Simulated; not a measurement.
System: tetragonal perovskite PbTiO3. Method: PBE+SOC (plane waves, PAW).

Settings: plane-wave cutoff 520 eV, 10×10×8 k mesh (along the axes of the cell as run), Fermi–Dirac smearing 0.01 eV, PAW data made under PBE.

The cell is scaled about its equilibrium volume:

Shape and atoms are relaxed at each volume.

```
V (Å³/atom)  P (GPa)  direct gap at Γ (eV)  smallest gap on the k mesh (eV)  c (Å)
-----------  -------  --------------------  -------------------------------  -----
13.576          1.83                 3.147                            1.864  4.592
13.859          0.92                 3.144                            1.907  4.699
14.142         -0.01                 3.141                            1.952  4.796
14.424         -0.87                 3.139                            2.000  4.886
14.707         -1.66                 3.140                            2.049  4.970
```

The fundamental gap (1.95 eV at the equilibrium volume, with added k points) lies elsewhere than Γ–Γ.

Note: the cell is over a tenth larger than the published one: the level's own overestimate first of all, though another phase or state, or a fault of the published cell, is possible; the bulk modulus comes from volumes at which shape and atoms were relaxed.
